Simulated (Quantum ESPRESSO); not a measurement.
Short convergence ladders for TiAl (P4mm, 2 atoms in the cell)

```xyz
2
Lattice="3.1632 0.0000 0.0000 0.0000 3.1632 0.0000 0.0000 0.0000 3.1632" Properties=species:S:1:pos:R:3 pbc="T T T"
Ti     0.0000     0.0000     0.0500
Al     1.5816     1.5816     1.5816
```

Base method: PBEsol, GBRV 1.5 ultrasoft (PBESOL) pseudopotentials (plane waves; Quantum ESPRESSO 7.5).

Base settings: ecutwfc = 50 Ry; ecutrho = 400 Ry; occupations = smearing; smearing = gauss; degauss = 0.0073499 Ry; potentials = {Ti: ti_pbesol_v1.4.uspp.F.UPF, Al: al_pbesol_v1.uspp.F.UPF}; K_POINTS = automatic 7 7 7 0 0 0; conv_thr = 1e-10 Ry.

The count of work is k-points × plane waves × bands × iterations; it is no time. Core times come from one kind of shared machine, to one figure; runs under 30 s give none.

**Shifted k-point meshes**

Only quantities that move along the ladder and can be compared are tabulated.

| K_POINTS | free energy less the last step's (meV/atom) | pressure (GPa) | largest difference of a force vector from the last step's (eV/Å) | count of work / last | core time / last (rough) |
|---|---|---|---|---|---|
| automatic 2 2 2 1 1 1 | 560.72 | 4.77 | 0.012 | 0.00081 | – |
| automatic 4 4 4 1 1 1 | 0.39 | -1.12 | 0.004 | 0.0045 | – |
| automatic 6 6 6 1 1 1 | -0.23 | -0.54 | 0.003 | 0.013 | – |
| automatic 8 8 8 1 1 1 | -0.04 | -0.84 | 0.001 | 0.033 | – |
| automatic 10 10 10 1 1 1 | 1.61 | -0.74 | 0.000 | 0.062 | 0.10 |
| automatic 12 12 12 1 1 1 | -0.76 | -0.78 | 0.000 | 0.10 | 0.1 |
| automatic 25 25 25 1 1 1 | 0.00 | -0.78 | 0.000 | 1.0 | 1 |

Coarsest K_POINTS that holds the forces within 0.005 eV/Å of the last step, with all finer ones: automatic 4 4 4 1 1 1, at 0.0045 of the last step's count of work; the step before is off by 0.012 eV/Å.

Coarsest K_POINTS that holds the pressure within 0.2 GPa of the last step, with all finer ones: automatic 8 8 8 1 1 1, at 0.033 of the last step's count of work; the step before is off by 0.24 GPa.

Coarsest K_POINTS that holds the free energy within 5 meV/atom of the last step, with all finer ones: automatic 4 4 4 1 1 1, at 0.0045 of the last step's count of work; the step before is off by 560 meV/atom.

**The width of Fermi-Dirac smearing**

In this ladder: smearing = fd; K_POINTS = automatic 12 12 12 0 0 0.

Narrow widths need finer meshes than wide ones, so the last steps can hold mesh noise.

Only quantities that move along the ladder and can be compared are tabulated; pressure and forces are left out, as mesh noise rules them at narrow widths.

| degauss | free energy less the last step's (meV/atom) | energy extrapolated to zero width less the last step's (meV/atom) | core time / last (rough) |
|---|---|---|---|
| 0.073499 Ry | -1433.89 | -174.94 | 0.8 |
| 0.036749 Ry | -395.06 | -31.21 | 1.0 |
| 0.02205 Ry | -140.51 | -9.63 | 1 |
| 0.0073499 Ry | 0.00 | 0.00 | 1 |

Widest degauss that holds the energy extrapolated to zero width within 2 meV/atom: not settled: the last two steps still differ by 9.6 meV/atom, over half the tolerance, so the ladder does not show it.

Widest degauss that holds the free energy within 5 meV/atom: not settled: the last two steps still differ by 140 meV/atom, over half the tolerance, so the ladder does not show it.

The extrapolation to zero width removes most of the smearing's effect on the energy.

**The mesh under tetrahedron occupations**

In this ladder: occupations = tetrahedra_opt; smearing = default; degauss = default.

Only quantities that move along the ladder and can be compared are tabulated.

```tsv
K_POINTS	free energy less the last step's (meV/atom)	pressure (GPa)	count of work / last	core time / last (rough)
automatic 4 4 4 0 0 0	28.06	0.17	0.015	–
automatic 5 5 5 0 0 0	13.32	-0.66	0.014	–
automatic 7 7 7 0 0 0	8.61	-0.79	0.033	–
automatic 10 10 10 0 0 0	3.81	-0.85	0.11	0.2
automatic 16 16 16 0 0 0	0.89	-0.83	0.34	0.4
automatic 24 24 24 0 0 0	0.00	-0.83	1.0	1
```

Coarsest K_POINTS that holds the pressure within 0.5 GPa of the last step, with all finer ones: automatic 5 5 5 0 0 0, at 0.014 of the last step's count of work; the step before is off by 0.99 GPa.

Coarsest K_POINTS that holds the free energy within 2 meV/atom of the last step, with all finer ones: automatic 16 16 16 0 0 0, at 0.34 of the last step's count of work and about 0.4 of the last step's time; the step before is off by 3.8 meV/atom.

On the base run: the starting cell comes from a database of computed structures (which also holds hypothetical and non-ambient phases and stackings), without a prior relaxation at this level. Its lattice was rescaled by up to half a per cent. One atom was moved a little off its site on purpose. Spin polarisation is off.

Left out of this page: 2 runs of the series outside the window shown, repeating another row's setting, or not comparable.
